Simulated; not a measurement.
Input:

```xyz
2
Lattice="-0.0402 2.0591 2.0591 2.0189 0.0000 2.0189 2.0591 2.0591 -0.0402" Properties=species:S:1:pos:R:3 pbc="T T T"
N      0.0000     0.0000     0.0000
V      2.0189     2.0591     2.0189
```

No spin polarisation.

Computed with Kohn–Sham DFT with the PBE functional, run with PAW and 420 eV plane waves, no SOC, earlier PAW set. Γ-centred 24×24×24 mesh, Fermi–Dirac width 0.1 eV.

Predict the band gap.

Zero.

Estimate the stress (xx, yy, zz, yz, xz, xy; compression positive).

(0.3, -0.3, 0.3, 0.0, 4.8, 0.0) GPa.

Predict the space group.

Immm (No. 71).

The cells carry an imposed strain or load. No phonon test of stability was made. All final runs are without spin polarisation. The cell was made from VN in the rock salt structure (space group Fm-3m, No. 225) by this change: tensor shear ε_xz = −1.95 %.
